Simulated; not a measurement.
## NaCl, response to strain

Start from NaCl in the rock salt structure (space group Fm-3m, No. 225; a = 5.601 Å). Axes: x, y, z lie along the cube axes.

Strains are applied to the cell and any free atomic positions relax; under biaxial strain the out-of-plane vector relaxes too.

All numbers come from plane-wave PAW DFT at the PBEsol level (unnamed code 420 eV), no SOC.

Notes on the quantities. energy relative to the base: free energy F.

```tsv
biaxial strain, plane normal [111], relaxed out of plane (%)	energy relative to the base (meV/atom)
0	0.0
0.42	0.1
0.83	?
1.25	0.9
1.67	1.6
2.08	2.5
2.5	3.6
```

Problem. Fit ΔE = Aε² + Bε³ (ε in %) to the rows shown and predict the withheld row.

Solution. Least squares on the printed values gives A = 0.575 and B = 0.00063 meV/atom (largest residual 0.0 meV/atom); this predicts 0.4 meV/atom, and the run gives 0.4 meV/atom, in agreement.

Stability against distortions was not tested.
